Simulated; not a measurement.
PbS (space group P6_3/mmc, No. 194)

PbS is modelled in the hexagonal space group P6₃/mmc (No. 194), Pearson symbol hP4. Lattice parameters: a = b = 4.951 Å, c = 5.916 Å, α = β = 90.00°, γ = 120.00°. Pb on 2d has 5 S at 2.858–2.958 Å (trigonal bipyramidal). S on 2c has 5 Pb at 2.858–2.958 Å (trigonal bipyramidal). (Neighbours: up to the widest gap in distance over summed covalent radii, below 1.35, at either atom; cation-cation and far metal-metal contacts left out.)

Calculations: PBEsol (PAW; 420 eV plane waves; scalar-relativistic without spin-orbit coupling). Settings: 8×8×6 k-points, 0.05 eV Fermi–Dirac smearing.

- Volume per atom = 31.39 Å³
- Density = 6.33 g/cm³
- Band gap = 1.29 eV, direct at H
- Total energy = -6320.345 eV/atom (σ→0; compares only within this code and set-up)

Spin-orbit coupling is missing from the scalar runs, and it is large for Pb. Each relaxation kept the symmetry of its starting cell; stability was not tested. The base started in P6_3mc and relaxed to P6_3/mmc at this level. This is not the ambient-pressure structure of PbS.
